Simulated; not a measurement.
Calculation: PBE (plane waves to 420 eV, PAW).

Plane-averaged electrostatic potential energy along the normal, in eV from the Fermi level, for the (001) surface of tetragonal CuAl2 in its 1x1 cell (cut with top plane 4 Al, bottom plane 2 Cu), outermost plane spacing 1.22 Å in the ideal cut:

(z (Å), V (eV)): (3.66, 4.41); (3.94, 4.41); (4.22, 4.41); (4.50, 4.40); (4.78, 4.40); (5.06, 4.40); (5.34, 4.39); (5.62, 4.37); (5.91, 4.34); (6.19, 4.27); (6.47, 4.14); (6.75, 3.88); (7.03, 3.35); (7.31, 2.03); (7.59, -0.66); (7.88, -3.20); (8.16, -4.88); (8.44, -6.23); (8.72, -6.47); (9.00, -5.65); (9.28, -5.41); (9.56, -5.44); (9.84, -5.49); (10.12, -5.30); (10.41, -5.50); (10.69, -5.99); (10.97, -6.70); (11.25, -6.26); (11.53, -5.56); (11.81, -5.44); (12.09, -5.59); (12.38, -5.71); (12.66, -5.51); (12.94, -5.68); (13.22, -6.10); (13.50, -6.53); (13.78, -5.92); (14.06, -5.55); (14.34, -5.57); (14.62, -5.90); (14.91, -5.92); (15.19, -5.73); (15.47, -5.92); (15.75, -6.46); (16.03, -6.46); (16.31, -5.71); (16.59, -5.44); (16.88, -5.41); (17.16, -5.45); (17.44, -5.48); (17.72, -6.18); (18.00, -7.54); (18.28, -8.30); (18.56, -6.81); (18.84, -5.50); (19.12, -4.87); (19.41, -3.47); (19.69, -0.62); (19.97, 1.59); (20.25, 2.74); (20.53, 3.35); (20.81, 3.67); (21.09, 3.83); (21.38, 3.91); (21.66, 3.95); (21.94, 3.97); (22.22, 3.98); (22.50, 3.99); (22.78, 3.99); (23.06, 3.99)

Slab: 30 atoms, Al20Cu10, 11.0 Å thick at the start; k 6x6x1, smearing 0.1 eV, dipole-corrected; all atoms relaxed; held to the start's symmetry, so lower structures may exist; no spin, no spin-orbit, no U.

The surface cell has an area of 36.64 Å². What dipole along the normal does the step between the two vacuum levels imply?

the top vacuum level lies 0.42 eV below the bottom one; p = −ε₀ A ΔV (ε₀ = 0.005526 e/(V·Å)) gives 0.08 e·Å a cell.
